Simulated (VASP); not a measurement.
# BP: transverse stress against strain

BP (zinc blende, F-43m, 11.312 Å³/atom and stress up to 0.02 GPa in the relaxed cell, cube axes along x, y and z) under a strain ε along a cube axis (axis z), the other axes held. LDA in VASP (plane waves, PAW), 600 eV, 12×12×12 Γ-centred mesh, Gaussian smearing 0.05 eV; ions are relaxed, or left where forces stay under 0.02 eV/Å, within the symmetry of each cell. Stress is positive for a compressed cell.

Here s stands for strain and y for stress xx.

| strain (%) | stress xx (GPa) |
|---|---|
| -1.50 | 1.34 |
| -1.00 | 0.86 |
| -0.50 | 0.41 |
| 0.00 | -0.02 |
| 0.50 | -0.43 |
| 1.00 | -0.82 |
| 1.50 | -1.19 |
| 3.00 | ? |

Taking a straight line for y over the 7 complete rows: Means: s 0, y 0.021. About the means, the sum of products is -5.8950 and the sum of squares of s is 7.0000; the slope is their ratio. Least squares gives y = 0.021 - 0.8421·s. Residuals (row less fit): 0.056, -0.003, -0.032, -0.041, -0.030, 0.001, 0.052; standard error 0.043 (degrees of freedom: 5). The slope gives the elastic constant C12 = 84 ± 2 GPa (± standard error of the fit, which holds the terms cut off).

Question: Estimate the missing y (s = 3.00); what did the run itself give?

Answer: y = 0.021 - 0.8421 × 3.0 = -2.505 GPa. The calculation gives -2.19 GPa, 0.315 GPa above the prediction (8.9 % of the range of y in the table). The row lies outside the fitted rows, so this is an extrapolation. From the scatter of the fitted rows alone, a prediction at this place has a standard error of 0.068 GPa, so the miss is 4.6 times that.

A polynomial of degree 2 through the 12 other runs of the series gives -2.17 there, so most of the miss is curvature that the fit leaves out. Rows are the converged runs of the series near zero and its far end, less any whose ions stayed unrelaxed beside relaxed ones; series whose fitted rows scatter by over a few per cent of the range, as at a crossing or softening among them, aren't shown in this form. Most that stay on the fit to the last digits aren't either.
